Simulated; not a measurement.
```yaml
crystal:
  lattice:
    - [-5.47730, 5.47683, 5.48964]
    - [5.47714, -5.47575, 5.48841]
    - [5.48452, 5.48297, -5.48856]
  atoms:
    - { symbol: Si, position: [0.99773, 0.24693, 0.74996] }
    - { symbol: Si, position: [0.99871, 0.49905, 0.50246] }
    - { symbol: Si, position: [0.00098, 0.75118, 0.24647] }
    - { symbol: Al, position: [0.24953, 0.99780, 0.75127] }
    - { symbol: Si, position: [0.99939, 0.00353, 0.00246] }
    - { symbol: Si, position: [0.25038, 0.24687, 0.49852] }
    - { symbol: Si, position: [0.25030, 0.50132, 0.24757] }
    - { symbol: Al, position: [0.49555, 0.74894, 0.75036] }
    - { symbol: Si, position: [0.24729, 0.74750, 0.99808] }
    - { symbol: Si, position: [0.49965, 0.99831, 0.49278] }
    - { symbol: Si, position: [0.50488, 0.25512, 0.25329] }
    - { symbol: Si, position: [0.74835, 0.49821, 0.74934] }
    - { symbol: Si, position: [0.50279, 0.49816, 0.00036] }
    - { symbol: Si, position: [0.74668, 0.75060, 0.49875] }
    - { symbol: Si, position: [0.75370, 0.00296, 0.25277] }
    - { symbol: Si, position: [0.75645, 0.25653, 0.00608] }
    - { symbol: Si, position: [0.24951, 0.49661, 0.99664] }
    - { symbol: P, position: [0.23772, 0.74040, 0.74967] }
    - { symbol: Si, position: [0.25017, 0.99628, 0.49328] }
    - { symbol: Si, position: [0.50940, 0.25561, 0.00857] }
    - { symbol: Si, position: [0.25268, 0.25402, 0.25226] }
    - { symbol: Si, position: [0.49711, 0.49362, 0.74771] }
    - { symbol: Si, position: [0.49526, 0.74781, 0.49349] }
    - { symbol: Si, position: [0.75356, 0.00698, 0.00695] }
    - { symbol: Si, position: [0.50380, 0.00271, 0.24784] }
    - { symbol: Si, position: [0.74959, 0.24844, 0.74754] }
    - { symbol: P, position: [0.75063, 0.50264, 0.50358] }
    - { symbol: Si, position: [0.99800, 0.75084, 0.99594] }
    - { symbol: Si, position: [0.75152, 0.74941, 0.24876] }
    - { symbol: Si, position: [0.99451, 0.99710, 0.75116] }
    - { symbol: Si, position: [0.00058, 0.24857, 0.50347] }
    - { symbol: Si, position: [0.00359, 0.50594, 0.25260] }
```

The mixing enthalpy is taken against the end members in the zinc blende type, relaxed in the same cell and mesh.

Method: PBE (plane waves to 420 eV, PAW). Spin–orbit coupling is left out; PBE gaps are too small against experiment. Its k-point mesh 3×3×3, Fermi–Dirac width 0.01 eV.

### Question
Give the composition and order of this alloy cell, and its volume, bond lengths, mixing enthalpy and gap.

### Answer
A 32-atom cell of (Al,Si)(P,Si) started in the zinc blende structure, site fractions Al 0.125, Si 0.875, P 0.125, Si 0.875, short-range order -0.05 among the nearest mixed sites of the first mixed sublattice (0 is random, a negative value favours unlike neighbours), space group P1 at the end.
- volume per atom = 20.61 Å³
- Si–Si bonds (within 1.22 times the sum of covalent radii) = 2.369 Å on average, from 2.336 to 2.413 (50)
- P–Si bonds (within 1.22 times the sum of covalent radii) = 2.346 Å on average, from 2.305 to 2.382 (6)
- Al–Si bonds (within 1.22 times the sum of covalent radii) = 2.438 Å on average, from 2.419 to 2.455 (6)
- Al–P bonds (within 1.22 times the sum of covalent radii) = 2.412 Å on average, from 2.403 to 2.420 (2)
- mixing enthalpy per site of the first mixed sublattice = 147 meV
- departure of the mean lattice parameter from Vegard's line = +0.2 %
- PBE gap over the mesh and listed points off it = 0.48 eV
